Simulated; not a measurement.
System: cubic perovskite CsCdCl3. Method: r²SCAN+rVV10 (plane waves, PAW).

Run with plane-wave cutoff 560 eV, 8×8×8 k mesh, Fermi–Dirac smearing 0.01 eV, scalar-relativistic PAW data made under PBE.

Pressure at four volumes; x = ln(V/28.410 Å³). One pressure is withheld.

| V (Å³/atom) | x | P (GPa) |
|---|---|---|
| 26.705 | -0.0619 | 2.766 |
| 28.410 | 0.0000 | -0.001 |
| 29.546 | 0.0392 | -1.372 |
| 30.114 | 0.0582 | ? |

Q: Pass a parabola P(x) through the three rows shown, estimate the bulk modulus and its pressure derivative near zero pressure, and predict the withheld pressure.

A: Slopes between the rows: (-0.001 − (2.766))/(0.0000 − (-0.0619)) = -44.70 and (-1.372 − (-0.001))/(0.0392 − (0.0000)) = -34.97 GPa. Their difference over the span 0.1011 is c = 9.73/0.1011 = 96.2 GPa, so P(x) = 2.766 + (-44.70)(x − (-0.0619)) + 96.2 (x − (-0.0619))(x − (0.0000)). At the middle row B = −dP/dx = −[-44.70 + 96.2 × 0.0619] = 38.7 GPa, and B′ = dB/dP = 2c/B = 5.0. At x = 0.0582 the parabola gives -1.930 GPa; the run gives -1.944 GPa. The Birch–Murnaghan fit to the energies at all volumes has B0 = 38.5 GPa and B′ = 4.9.

Spin–orbit coupling is not included.
